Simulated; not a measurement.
Step by step: energy of the free GaO(0001) layer (cell A) over GaO (P6₃/mmc)

We look at the energy of the free GaO(0001) layer (cell A) over GaO (P6₃/mmc). Reaction: 2 GaO (P6₃/mmc) → cell A. Negative: the products are lower in energy. The value is per atom of the right-hand side.

A: a layer of GaO (P6₃/mmc), 4 atoms, hexagonal cell of 3.10 Å (8.3 Å²), symmetry P-6m2 within 0.02 Å, 4.0 Å thick under 16 Å of vacuum, in-plane vectors held at the crystal's; planes from bottom to top: O | Ga × 2 | O; all atoms within 0.5 Å of the crystal's sites, in a cell too small to show a reconstruction; the host is a structure built by hand that this text hasn't matched to a measured one; spin state with PBE: run without spin.

Method: PAW, neutral cells at 0 K with nuclei at rest, on structures from PBE+D3(BJ). The program runs with its default PAW set. Other levels take these structures. The lattices are those relaxed with PBE+D3(BJ), so at other levels the solids can be strained, which adds to the spread.

Total energies of the cells in eV, at zero smearing width. They compare only within one column; the weights balance every element.

| cell | atoms | weight | PBE+D3(BJ) | PBEsol |
|---|---|---|---|---|
| A: GaO(0001) layer | 4 | +1 | -8702.23453 | -8608.88752 |
| GaO (P6₃/mmc) | 8 | −1/2 | -17404.90171 | -17217.88337 |

PBE+D3(BJ): (-8702.23453) − 1/2 × (-17404.90171) = 0.216 eV; dividing by 4 atoms gives 54 meV/atom.

PBEsol: (-8608.88752) − 1/2 × (-17217.88337) = 0.054 eV; dividing by 4 atoms gives 14 meV/atom.
